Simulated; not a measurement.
## Alloy series in HgTe

Base system: HgTe in the zinc blende structure (space group F-43m, No. 216; a = 6.573 Å).

The other end (x = 1) is CdTe in the zinc blende structure (space group F-43m, No. 216): 35.24 Å³/atom, gap 1.17 eV.

Cd replaces a fraction x of Hg; each row is one arrangement (x, atoms in the cell, starting space group or random), fully relaxed.

Calculations: r2SCAN (PAW, no SOC).

| case | volume per atom | band gap |
|---|---|---|
| base | 35.49 Å³ | zero |
| x(Cd) = 0.25, 8 atoms, Pmm2 | 35.43 Å³ | zero |
| x(Cd) = 0.667, 6 atoms, I-4m2 | 35.32 Å³ | 0.55 eV |
| x(Cd) = 0.75, 8 atoms, P-43m | 35.31 Å³ | 0.69 eV |

Each cell is one ordered arrangement of few atoms, which overstates ordering effects compared with a random alloy. With Hg and Te present, leaving out spin-orbit coupling can change the band edges. No phonon test of stability was made. All final runs are without spin polarisation. The zero or small gap of CdHg3Te4 and HgTe can change with the level of theory.
